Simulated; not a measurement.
A structure of rock-salt ZrN (1 1 1) on silicon (1 1 1) (film strained to the substrate, started from cuts of the bulks and a machine-learned relaxation; slabs Si30 and N16Zr16, which can lie off the formulas) off equilibrium:

```
CELL_PARAMETERS angstrom
      6.69935     0.00000    -0.04187
     -3.34968     5.80181     0.04977
      2.33412    -1.62796    26.90557
ATOMIC_POSITIONS crystal
  Si 0.86313 0.27562 0.03183
  Si 0.81235 0.62276 0.03515
  Si 0.21726 0.89126 0.03371
  Si 0.96039 0.28353 0.11418
  Si 0.64296 0.61941 0.11634
  Si 0.29767 0.94789 0.11782
  Si 0.96223 0.62288 0.14909
  Si 0.63121 0.95814 0.14556
  Si 0.29487 0.29235 0.14384
  Si 0.94702 0.64688 0.23607
  Si 0.61429 0.97983 0.23422
  Si 0.28039 0.31344 0.23373
  Si 0.94191 0.98881 0.26423
  Si 0.60709 0.31935 0.26415
  Si 0.27550 0.65337 0.26418
  Si 0.92414 0.00705 0.35250
  Si 0.59110 0.33876 0.35237
  Si 0.25680 0.67170 0.35234
  Si 0.91819 0.34570 0.38288
  Si 0.58440 0.67887 0.38116
  Si 0.25225 0.01292 0.38148
  Si 0.90206 0.35758 0.47216
  Si 0.56486 0.69099 0.46878
  Si 0.23765 0.02699 0.46955
  Si 0.89375 0.70022 0.49678
  Si 0.56159 0.03025 0.50124
  Si 0.23880 0.36270 0.50220
  Si 0.76308 0.68760 0.57818
  Si 0.50653 0.08156 0.59182
  Si 0.39334 0.35044 0.57714
  N  0.74849 0.26548 0.63162
  N  0.26403 0.30692 0.63716
  N  0.78401 0.80257 0.63858
  N  0.31281 0.84473 0.63041
  N  0.41537 0.64548 0.72367
  N  0.93192 0.65442 0.72318
  N  0.42615 0.15399 0.72611
  N  0.93570 0.16512 0.72364
  N  0.06992 0.00869 0.81892
  N  0.57789 0.00874 0.81889
  N  0.07355 0.50780 0.81997
  N  0.57622 0.51284 0.81851
  N  0.71433 0.36688 0.91343
  N  0.22710 0.35997 0.91451
  N  0.71860 0.85994 0.91694
  N  0.22510 0.87338 0.91181
  Zr 0.60290 0.47058 0.67469
  Zr 0.09517 0.48654 0.66670
  Zr 0.60709 0.97185 0.67704
  Zr 0.11151 0.98028 0.67246
  Zr 0.24901 0.82912 0.77114
  Zr 0.75206 0.83098 0.77074
  Zr 0.24922 0.33273 0.77077
  Zr 0.75380 0.33334 0.77142
  Zr 0.89755 0.18546 0.86761
  Zr 0.39599 0.18522 0.86632
  Zr 0.89819 0.68949 0.86706
  Zr 0.40055 0.68989 0.86607
  Zr 0.54158 0.53872 0.96043
  Zr 0.05663 0.54945 0.95769
  Zr 0.54842 0.04747 0.96225
  Zr 0.03678 0.04031 0.96600
```

The numbers are results of PBE (plane waves to 420 eV, PAW), not measurements. Scalar-relativistic, without spin–orbit coupling; the runs are not spin-polarised. Its k-point mesh 5×5×1, Fermi–Dirac width 0.05 eV.

What forces act on the atoms (eV/Å, in the order given), and what is the pressure?


```csv
atom,Fx,Fy,Fz
Si1,0.641,-0.602,1.082
Si2,-0.322,0.337,0.406
Si3,0.441,0.487,0.593
Si4,-0.002,0.163,0.258
Si5,0.284,-0.063,0.209
Si6,-0.055,-0.266,0.151
Si7,-0.003,0.017,0.219
Si8,-0.080,0.017,-0.140
Si9,-0.076,-0.042,-0.142
Si10,0.034,-0.069,0.079
Si11,-0.007,-0.130,-0.018
Si12,-0.018,0.105,-0.156
Si13,-0.001,-0.028,-0.042
Si14,0.027,0.022,-0.050
Si15,-0.002,-0.026,0.055
Si16,0.024,-0.018,0.006
Si17,-0.004,-0.051,0.003
Si18,0.005,-0.010,-0.033
Si19,0.018,0.042,0.012
Si20,0.028,-0.035,-0.053
Si21,0.059,-0.102,0.045
Si22,0.293,-0.171,0.268
Si23,-0.098,0.018,0.009
Si24,0.131,-0.091,-0.195
Si25,0.547,0.471,-0.200
Si26,0.342,-0.430,0.430
Si27,-0.428,0.150,-0.256
Si28,-1.206,-0.333,0.147
Si29,0.683,-0.153,-1.388
Si30,-0.355,0.074,-0.172
N31,-0.305,0.128,-0.712
N32,-0.017,0.226,-0.465
N33,0.338,0.145,-1.540
N34,-0.103,0.034,-0.894
N35,0.118,0.163,-0.506
N36,-0.035,-0.078,-0.579
N37,-0.047,0.023,-0.784
N38,-0.097,-0.173,-0.516
N39,0.293,0.133,0.058
N40,-0.273,0.152,-0.055
N41,0.009,0.032,-0.244
N42,-0.064,-0.315,0.162
N43,0.219,0.099,0.344
N44,-0.682,-0.078,0.143
N45,0.125,0.053,0.036
N46,-0.175,-0.165,0.497
Zr47,0.068,0.086,1.678
Zr48,-0.099,-0.126,1.216
Zr49,0.458,-0.197,1.998
Zr50,-0.213,0.166,1.849
Zr51,-0.098,-0.090,-0.418
Zr52,0.125,-0.221,-0.029
Zr53,-0.096,0.219,-0.211
Zr54,-0.145,0.270,-0.329
Zr55,0.062,-0.173,0.663
Zr56,-0.138,0.168,0.557
Zr57,-0.227,0.050,0.236
Zr58,0.373,0.000,0.498
Zr59,-0.306,0.493,-1.032
Zr60,-0.027,-0.184,-0.809
Zr61,-0.042,-0.122,-0.991
Zr62,0.102,-0.004,-0.946
```

Pressure: -2.06 GPa.
